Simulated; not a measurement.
# Σ33 (554) [1-10] symmetric tilt, annealed from start 2, in Si (diamond structure)

Prepared with modified Tersoff potential of Kumagai et al. (Si.tersoff.mod) run with LAMMPS: 40 ps at 1250 K, cooling over 40 ps and minimisation with the cell free along the normal, at the potential's lattice parameter; then scaled to the PBE one. Geometry as solved with PBE, support functions at accuracy medium on the grid of 420 eV in the unnamed code.

The relaxation was stopped after a set number of steps, with force components up to 0.172 eV/Å left.

```xyz
624
Lattice="31.42 0.00 0.00 0.00 15.47 0.00 0.00 0.00 26.05" Properties=species:S:1:pos:R:3 pbc="T T T"
Si     0.63     0.18     2.02
Si     1.81     2.11     2.83
Si     1.96     2.13     5.24
Si     5.17     0.18     2.82
Si     5.30     0.19     5.24
Si     3.10     0.19     6.07
Si     3.33     0.20     8.49
Si     1.15     0.22     9.36
Si     1.36     0.19    11.74
Si     8.46     2.11     2.81
Si     8.59     2.12     5.20
Si     6.41     2.12     6.08
Si     6.64     2.12     8.49
Si     4.45     2.13     9.33
Si     4.64     2.12    11.74
Si     2.44     2.13    12.58
Si    11.70     0.16     2.74
Si    11.82     0.15     5.08
Si     9.69     0.17     6.02
Si     9.95     0.17     8.40
Si     7.78     0.19     9.33
Si     8.02     0.19    11.75
Si     5.78     0.19    12.58
Si    14.97     2.10     2.61
Si    15.08     2.12     4.88
Si    12.93     2.11     5.77
Si    13.23     2.12     8.06
Si    11.08     2.14     9.08
Si    11.34     2.15    11.43
Si     9.21     2.13    12.56
Si     4.05     2.12     1.99
Si    17.32     2.13     2.43
Si    18.33     0.15     3.73
Si    16.34     0.18     5.18
Si    16.65     0.19     7.47
Si    14.48     0.14     8.42
Si    14.68     0.07    10.71
Si    12.62     0.21    11.85
Si    13.90     0.59    13.74
Si     7.38     0.18     1.97
Si    20.85     2.11     1.64
Si    21.68     2.14     3.78
Si    19.50     2.15     4.67
Si    19.85     2.17     6.97
Si    17.79     2.13     8.08
Si    17.97     2.16    10.37
Si    15.75     2.09    11.14
Si    15.26     2.46    13.37
Si    10.64     2.11     1.94
Si    24.06     0.15    26.73
Si    25.01     0.14     2.93
Si    22.92     0.20     4.18
Si    23.21     0.22     6.49
Si    21.05     0.23     7.55
Si    21.28     0.29     9.90
Si    19.16     0.26    11.03
Si    17.43     2.13    14.11
Si    13.88     0.16     1.93
Si    26.49     0.88    26.70
Si    28.61     2.11     2.13
Si    26.38     2.10     3.29
Si    26.60     2.13     5.73
Si    24.48     2.15     6.92
Si    24.70     2.15     9.25
Si    22.57     2.19    10.36
Si    23.11     2.12    12.62
Si    21.78     2.02    14.52
Si    17.03     2.09    26.16
Si    29.84     0.24     3.05
Si    30.02     0.24     5.44
Si    27.83     0.22     6.42
Si    28.07     0.21     8.77
Si    25.92     0.22     9.79
Si    26.33     0.23    12.06
Si    24.29     0.18    13.13
Si    19.53     0.19     1.53
Si    31.20     2.17     6.15
Si     0.01     2.15     8.54
Si    29.26     2.15     9.44
Si    29.59     2.13    11.77
Si    27.47     2.16    12.65
Si    30.60     0.17    12.59
Si     0.66     4.06     2.02
Si     1.80     6.01     2.83
Si     1.95     6.00     5.25
Si     5.16     4.05     2.82
Si     5.30     4.06     5.24
Si     3.10     4.06     6.07
Si     3.32     4.06     8.48
Si     1.14     4.07     9.36
Si     1.35     4.08    11.74
Si     8.45     5.99     2.80
Si     8.58     6.01     5.19
Si     6.41     6.00     6.08
Si     6.64     5.99     8.49
Si     4.45     5.99     9.32
Si     4.67     5.99    11.74
Si     2.47     5.99    12.58
Si    11.71     4.05     2.74
Si    11.82     4.06     5.07
Si     9.68     4.07     5.99
Si     9.92     4.09     8.37
Si     7.77     4.06     9.33
Si     8.00     4.04    11.75
Si     5.78     4.05    12.58
Si    14.93     6.00     2.65
Si    15.07     6.00     4.92
Si    12.91     6.02     5.79
Si    13.18     6.05     8.09
Si    11.07     6.04     9.15
Si    11.32     6.06    11.54
Si     9.16     5.97    12.57
Si     4.05     5.99     1.99
Si    17.26     6.08     2.44
Si    18.36     4.13     3.72
Si    16.36     4.07     5.17
Si    16.67     4.08     7.45
Si    14.47     4.11     8.32
Si    14.68     4.07    10.60
Si    12.62     4.12    11.79
Si    13.95     4.41    13.68
Si     7.37     4.05     1.97
Si    20.90     6.00     1.63
Si    21.70     6.01     3.78
Si    19.55     6.08     4.73
Si    19.91     6.10     7.05
Si    17.81     6.02     8.11
Si    18.11     6.05    10.39
Si    16.02     5.84    11.50
Si    17.35     5.97    13.70
Si    10.63     5.98     1.94
Si    24.10     4.03    26.74
Si    25.04     4.04     2.86
Si    22.98     4.06     4.14
Si    23.23     4.08     6.45
Si    21.08     4.11     7.55
Si    21.32     4.12     9.90
Si    19.18     4.07    11.03
Si    18.65     4.01    13.35
Si    13.89     4.05     1.93
Si    27.30     9.93    26.78
Si    28.58     6.01     2.09
Si    26.38     5.98     3.28
Si    26.61     6.00     5.71
Si    24.49     6.01     6.91
Si    24.70     6.02     9.25
Si    22.58     6.05    10.40
Si    23.09     5.98    12.67
Si    21.75     5.86    14.57
Si    17.05     6.03    26.17
Si    29.81     4.09     2.87
Si    29.99     4.08     5.33
Si    27.83     4.07     6.36
Si    28.06     4.07     8.73
Si    25.93     4.08     9.77
Si    26.31     4.09    12.05
Si    24.29     4.05    13.16
Si    19.58     4.07     1.53
Si    31.18     5.99     6.14
Si    -0.01     5.99     8.54
Si    29.25     6.00     9.45
Si    29.48     6.02    11.79
Si    27.31     6.10    12.67
Si    30.60     4.09    12.59
Si     0.62     7.94     2.03
Si     1.79     9.87     2.82
Si     1.95     9.87     5.24
Si     5.16     7.93     2.82
Si     5.29     7.93     5.24
Si     3.09     7.93     6.07
Si     3.32     7.93     8.48
Si     1.14     7.92     9.35
Si     1.37     7.92    11.73
Si     8.44     9.86     2.80
Si     8.57     9.87     5.20
Si     6.41     9.86     6.08
Si     6.64     9.86     8.50
Si     4.44     9.86     9.33
Si     4.66     9.86    11.74
Si     2.46     9.86    12.58
Si    11.68     7.93     2.73
Si    11.82     7.95     5.07
Si     9.69     7.95     6.02
Si     9.93     7.97     8.41
Si     7.77     7.93     9.34
Si     8.00     7.92    11.76
Si     5.78     7.92    12.58
Si    14.90     9.85     2.69
Si    15.08     9.85     4.97
Si    12.95     9.84     5.90
Si    13.22     9.83     8.24
Si    11.11     9.86     9.29
Si    11.38     9.87    11.73
Si     9.15     9.85    12.59
Si     4.04     9.86     1.99
Si    17.23     9.84     2.45
Si    18.29     7.96     3.69
Si    16.34     7.92     5.33
Si    16.55     7.92     7.65
Si    14.45     7.89     8.82
Si    14.69     7.86    11.27
Si    12.56     7.89    12.50
Si    14.95     6.68    13.64
Si     7.36     7.93     1.97
Si    20.90     9.86     1.63
Si    21.70     9.84     3.78
Si    19.53     9.84     4.71
Si    19.86     9.87     7.03
Si    17.77     9.85     8.13
Si    18.02     9.86    10.40
Si    16.02     9.78    11.69
Si    17.25     9.81    13.69
Si    10.61     9.85     1.92
Si    24.17     7.93    26.72
Si    25.05     7.92     2.89
Si    22.99     7.92     4.16
Si    23.23     7.94     6.48
Si    21.16     8.02     7.71
Si    21.50     8.12    10.12
Si    19.28     7.99    11.05
Si    18.68     7.94    13.33
Si    13.86     7.92     1.93
Si    26.30    12.03    26.58
Si    28.51     9.91     2.68
Si    26.29     9.83     3.59
Si    26.54     9.88     5.93
Si    24.43     9.88     7.01
Si    24.71     9.91     9.30
Si    22.82    10.12    10.72
Si    23.99    11.42    12.52
Si    22.23     9.59    14.38
Si    17.06     9.84    26.17
Si    29.79     7.91     2.99
Si    29.99     7.92     5.40
Si    27.81     7.93     6.42
Si    28.05     7.93     8.79
Si    25.89     7.95     9.82
Si    26.06     8.04    12.14
Si    23.88     8.11    13.18
Si    19.63     7.93     1.48
Si    31.19     9.85     6.15
Si     0.00     9.85     8.54
Si    29.26     9.86     9.44
Si    29.55     9.84    11.78
Si    27.40     9.87    12.62
Si    30.62     7.91    12.58
Si     0.60    11.80     2.01
Si     1.80    13.72     2.82
Si     1.96    13.73     5.25
Si     5.16    11.79     2.82
Si     5.29    11.79     5.24
Si     3.09    11.80     6.08
Si     3.32    11.80     8.49
Si     1.13    11.80     9.35
Si     1.36    11.79    11.74
Si     8.46    13.71     2.81
Si     8.59    13.71     5.21
Si     6.41    13.72     6.08
Si     6.64    13.73     8.50
Si     4.45    13.73     9.33
Si     4.66    13.73    11.74
Si     2.46    13.73    12.58
Si    11.68    11.76     2.75
Si    11.83    11.74     5.09
Si     9.70    11.78     6.04
Si     9.95    11.78     8.44
Si     7.78    11.79     9.34
Si     8.01    11.79    11.76
Si     5.78    11.79    12.58
Si    14.93    13.69     2.65
Si    15.07    13.70     4.92
Si    12.92    13.67     5.81
Si    13.20    13.66     8.12
Si    11.11    13.70     9.22
Si    11.38    13.67    11.63
Si     9.18    13.73    12.58
Si     4.04    13.72     1.99
Si    17.26    13.64     2.44
Si    18.28    11.74     3.72
Si    16.34    11.78     5.33
Si    16.56    11.78     7.65
Si    14.45    11.77     8.81
Si    14.70    11.70    11.21
Si    12.65    11.80    12.51
Si    14.87    13.92    13.80
Si     7.36    11.79     1.96
Si    20.84    13.73     1.66
Si    21.66    13.72     3.80
Si    19.49    13.67     4.72
Si    19.85    13.72     7.03
Si    17.76    13.73     8.13
Si    18.03    13.77    10.42
Si    15.93    13.68    11.58
Si    17.41    13.75    13.69
Si    10.63    13.70     1.94
Si    23.94    11.79    26.93
Si    24.99    11.76     3.06
Si    22.89    11.79     4.27
Si    23.18    11.81     6.56
Si    21.05    11.80     7.65
Si    21.34    11.84    10.00
Si    19.17    11.81    11.02
Si    18.63    11.72    13.31
Si    13.85    11.77     1.93
Si    27.47    14.09    26.74
Si    28.52    13.76     2.73
Si    26.27    13.71     3.63
Si    26.54    13.74     5.95
Si    24.42    13.75     7.04
Si    24.66    13.76     9.33
Si    22.51    13.83    10.40
Si    21.92    13.50    14.55
Si    20.59     0.03    14.66
Si    17.03    13.67    26.17
Si    29.84    11.82     3.10
Si    30.04    11.83     5.47
Si    27.84    11.81     6.42
Si    28.12    11.82     8.74
Si    25.98    11.83     9.70
Si    26.23    11.76    11.98
Si    23.18    13.66    12.60
Si    19.60    11.78     1.49
Si    31.21    13.77     6.18
Si     0.02    13.76     8.56
Si    29.27    13.75     9.45
Si    29.51    13.70    11.79
Si    27.36    13.71    12.63
Si    30.61    11.78    12.59
Si     0.74     0.17    25.60
Si     1.90     2.11    24.79
Si     2.13     2.11    22.36
Si     5.23     0.18    24.76
Si     5.45     0.18    22.35
Si     3.26     0.18    21.51
Si     3.48     0.18    19.10
Si     1.30     0.19    18.22
Si     1.40     0.17    15.82
Si     8.51     2.11    24.75
Si     8.77     2.11    22.36
Si     6.58     2.11    21.50
Si     6.80     2.11    19.09
Si     4.60     2.11    18.26
Si     4.72     2.11    15.85
Si     2.51     2.11    15.00
Si    11.73     0.16    24.80
Si    12.07     0.15    22.47
Si     9.90     0.16    21.55
Si    10.14     0.16    19.17
Si     7.95     0.18    18.26
Si     8.12     0.19    15.84
Si     5.86     0.18    15.01
Si    14.99     2.10    25.08
Si    15.43     2.08    22.82
Si    13.27     2.09    21.83
Si    13.52     2.09    19.48
Si    11.31     2.13    18.52
Si    11.52     2.15    16.15
Si     9.31     2.12    15.05
Si     4.12     2.11    25.61
Si    18.20     0.14    25.68
Si    18.82     0.13    23.45
Si    16.68     0.12    22.36
Si    16.95     0.11    20.06
Si    14.81     0.14    18.99
Si    15.10     0.14    16.67
Si    12.85     0.23    15.76
Si     7.43     0.17    25.60
Si    22.76     2.11    26.37
Si    22.18     2.11    24.09
Si    20.04     2.09    23.05
Si    20.32     2.10    20.73
Si    18.19     2.07    19.69
Si    18.50     2.04    17.42
Si    16.48     2.05    16.26
Si    10.68     2.10    25.61
Si    25.35     0.03    24.57
Si    23.28     0.17    23.42
Si    23.57     0.16    21.14
Si    21.49     0.17    20.07
Si    21.83     0.22    17.77
Si    19.71     0.13    16.78
Si    18.69     0.23    13.35
Si    13.86     0.15    25.67
Si    28.77     2.08    25.53
Si    26.64     2.06    24.30
Si    26.89     2.08    21.85
Si    24.79     2.09    20.68
Si    25.01     2.09    18.37
Si    23.07     2.11    16.76
Si    24.04     0.20    15.46
Si    30.01     0.24    24.56
Si    30.26     0.22    22.18
Si    28.13     0.20    21.16
Si    28.40     0.18    18.85
Si    26.27     0.17    17.95
Si    26.37     0.16    15.67
Si    31.39     2.15    21.44
Si     0.21     2.13    19.05
Si    29.50     2.12    18.13
Si    29.62     2.11    15.79
Si    27.45     2.08    14.96
Si    30.63     0.16    14.97
Si     0.76     4.05    25.62
Si     1.89     5.99    24.79
Si     2.12     5.98    22.37
Si     5.23     4.05    24.76
Si     5.46     4.05    22.35
Si     3.26     4.05    21.53
Si     3.49     4.05    19.11
Si     1.32     4.05    18.22
Si     1.44     4.05    15.83
Si     8.50     5.99    24.76
Si     8.76     5.99    22.37
Si     6.58     5.98    21.50
Si     6.80     5.98    19.09
Si     4.60     5.98    18.26
Si     4.73     5.98    15.85
Si     2.52     5.99    14.99
Si    11.74     4.05    24.81
Si    12.07     4.04    22.48
Si     9.90     4.06    21.58
Si    10.13     4.07    19.20
Si     7.95     4.04    18.27
Si     8.10     4.04    15.85
Si     5.85     4.04    15.02
Si    15.01     6.00    25.09
Si    15.42     5.98    22.82
Si    13.27     5.98    21.80
Si    13.51     5.98    19.45
Si    11.32     6.01    18.46
Si    11.52     6.01    16.05
Si     9.28     5.96    15.05
Si     4.11     5.99    25.61
Si    18.19     4.05    25.72
Si    18.79     4.03    23.49
Si    16.67     4.03    22.38
Si    16.93     4.02    20.08
Si    14.81     4.03    19.00
Si    15.10     3.97    16.68
Si    12.88     4.07    15.72
Si     7.43     4.05    25.60
Si    22.79     5.99    26.35
Si    22.17     5.97    24.06
Si    20.03     5.95    22.99
Si    20.26     5.93    20.65
Si    18.13     5.95    19.51
Si    18.43     5.93    17.19
Si    16.34     5.89    15.95
Si    10.67     5.98    25.61
Si    25.36     4.00    24.75
Si    23.36     4.03    23.45
Si    23.59     4.02    21.18
Si    21.52     4.02    20.08
Si    21.84     4.00    17.77
Si    19.67     3.98    16.85
Si    20.49     3.93    14.71
Si    13.88     4.05    25.66
Si    28.72     5.99    25.55
Si    26.64     5.94    24.29
Si    26.90     5.96    21.89
Si    24.80     5.95    20.70
Si    25.03     5.95    18.39
Si    23.08     5.87    16.83
Si    24.09     4.00    15.49
Si    29.95     4.07    24.77
Si    30.22     4.05    22.33
Si    28.11     4.03    21.29
Si    28.39     4.03    18.95
Si    26.27     4.02    18.00
Si    26.42     4.01    15.73
Si    31.37     5.96    21.47
Si     0.21     5.96    19.07
Si    29.50     5.94    18.13
Si    29.63     5.96    15.78
Si    27.46     5.94    14.97
Si    30.68     4.04    14.96
Si     0.72     7.93    25.61
Si     1.88     9.86    24.77
Si     2.12     9.85    22.35
Si     5.22     7.92    24.76
Si     5.45     7.92    22.35
Si     3.25     7.91    21.52
Si     3.48     7.91    19.10
Si     1.30     7.90    18.23
Si     1.42     7.92    15.83
Si     8.49     9.85    24.74
Si     8.75     9.85    22.36
Si     6.57     9.85    21.49
Si     6.80     9.85    19.08
Si     4.60     9.85    18.25
Si     4.73     9.85    15.84
Si     2.51     9.85    15.00
Si    11.73     7.92    24.79
Si    12.06     7.91    22.46
Si     9.90     7.93    21.55
Si    10.13     7.94    19.16
Si     7.94     7.91    18.26
Si     8.10     7.91    15.85
Si     5.85     7.91    15.02
Si    15.02     9.84    25.07
Si    15.41     9.83    22.79
Si    13.27     9.83    21.75
Si    13.50     9.82    19.38
Si    11.34     9.85    18.34
Si    11.53     9.87    15.89
Si     9.25     9.85    15.04
Si     4.10     9.86    25.60
Si    18.26     7.93    25.63
Si    18.79     7.91    23.38
Si    16.65     7.90    22.26
Si    16.86     7.89    19.93
Si    14.74     7.88    18.74
Si    14.96     7.85    16.29
Si    12.72     7.90    15.14
Si     7.41     7.92    25.60
Si    22.78     9.81    26.33
Si    22.18     9.82    24.03
Si    20.05     9.84    22.90
Si    20.29     9.83    20.55
Si    18.14     9.81    19.45
Si    18.42     9.80    17.14
Si    16.34     9.77    15.88
Si    10.65     9.84    25.59
Si    25.37     7.89    24.68
Si    23.35     7.88    23.43
Si    23.57     7.87    21.16
Si    21.48     7.85    20.10
Si    21.80     7.76    17.81
Si    19.70     7.86    16.79
Si    20.59     7.86    14.67
Si    13.86     7.92    25.67
Si    28.71     9.87    24.92
Si    26.62     9.71    23.83
Si    26.83     9.80    21.53
Si    24.70     9.81    20.54
Si    24.98     9.79    18.25
Si    23.01     9.57    16.88
Si    24.07     7.74    15.49
Si    29.95     7.87    24.65
Si    30.23     7.89    22.24
Si    28.12     7.86    21.19
Si    28.41     7.87    18.87
Si    26.27     7.88    17.96
Si    26.40     7.86    15.68
Si    31.38     9.83    21.42
Si     0.19     9.84    19.03
Si    29.47     9.82    18.10
Si    29.56     9.84    15.76
Si    27.37     9.85    14.94
Si    30.65     7.91    14.97
Si     0.70    11.79    25.57
Si     1.89    13.71    24.77
Si     2.12    13.71    22.34
Si     5.22    11.78    24.75
Si     5.45    11.78    22.34
Si     3.25    11.78    21.51
Si     3.48    11.78    19.10
Si     1.31    11.78    18.22
Si     1.42    11.78    15.83
Si     8.51    13.71    24.75
Si     8.76    13.70    22.36
Si     6.58    13.71    21.50
Si     6.80    13.72    19.09
Si     4.60    13.72    18.26
Si     4.72    13.72    15.84
Si     2.51    13.72    15.00
Si    11.73    11.76    24.79
Si    12.06    11.75    22.46
Si     9.90    11.77    21.54
Si    10.15    11.77    19.14
Si     7.95    11.78    18.26
Si     8.10    11.79    15.84
Si     5.85    11.79    15.01
Si    14.99    13.68    25.08
Si    15.41    13.68    22.82
Si    13.26    13.68    21.79
Si    13.51    13.67    19.43
Si    11.34    13.69    18.40
Si    11.57    13.69    15.98
Si     9.29    13.73    15.04
Si     4.11    13.72    25.60
Si    18.24    11.77    25.64
Si    18.77    11.75    23.38
Si    16.64    11.76    22.25
Si    16.87    11.74    19.92
Si    14.73    11.74    18.75
Si    14.98    11.69    16.33
Si    12.80    11.80    15.09
Si     7.41    11.78    25.59
Si    22.69    13.71    26.35
Si    22.16    13.68    24.03
Si    20.04    13.66    22.89
Si    20.30    13.66    20.53
Si    18.15    13.65    19.41
Si    18.51    13.60    17.08
Si    16.28    13.64    15.90
Si    10.67    13.70    25.61
Si    25.52    11.71    24.35
Si    23.34    11.76    23.41
Si    23.56    11.75    21.11
Si    21.54    11.73    19.91
Si    21.95    11.69    17.57
Si    19.79    11.64    16.61
Si    20.67    11.54    14.44
Si    13.86    11.75    25.67
Si    28.73    13.75    24.83
Si    26.63    13.69    23.74
Si    26.85    13.72    21.45
Si    24.70    13.69    20.50
Si    24.95    13.72    18.20
Si    22.97    13.85    16.83
Si    23.73    11.56    14.88
Si    29.99    11.78    24.45
Si    30.23    11.79    22.08
Si    28.08    11.75    21.06
Si    28.31    11.76    18.73
Si    26.14    11.76    17.80
Si    26.09    11.71    15.51
Si    31.39    13.74    21.39
Si     0.20    13.72    19.01
Si    29.47    13.70    18.10
Si    29.53    13.69    15.75
Si    27.32    13.64    14.94
Si    30.65    11.77    14.97
```
